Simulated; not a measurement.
Strongest site found for Cl on several surfaces, against ½ Cl2(g).

Method: PBE (plane waves to 420 eV, PAW).

Counted are starts at which the adsorbate stayed whole and on top. Thin slabs; no dispersion, zero-point or thermal terms; negative values mean binding.

| surface, area an adsorbate | bonded to | E_ads (eV) | shortest bond to the host (Å) |
|---|---|---|---|
| hexagonal WC (0001) (W on top), 30 Å² | 3 W | -2.83 | 2.50 |
| fcc Ag (111), 7 Å² | 3 Ag | -0.14 | 2.74 |
| fcc Ni, ferromagnetic (111), 5 Å² | Ni | 0.68 | 2.27 |
| rock-salt TiC (100) (C + Ti on top), 38 Å² | Ti | -0.90 | 2.30 |
| fcc Pt (111), 14 Å² | Pt | ? | 2.30 |
| rock-salt MgO (100) (Mg + O on top), 36 Å² | Mg | ? | 2.42 |
| hexagonal WC (0001) (W on top), 15 Å² | 3 W | ? | 2.49 |
| bcc Mo (110), 28 Å² | 3 Mo | -2.83 | 2.50 |
| fcc Ag (111), 15 Å² | 3 Ag | -0.94 | ? |

### Question
Complete the blanks.

### Answer

- fcc Pt (111), 14 Å², E_ads (eV): -0.74
- rock-salt MgO (100) (Mg + O on top), 36 Å², E_ads (eV): 0.16
- hexagonal WC (0001) (W on top), 15 Å², E_ads (eV): -2.38
- fcc Ag (111), 15 Å², shortest bond to the host (Å): 2.53
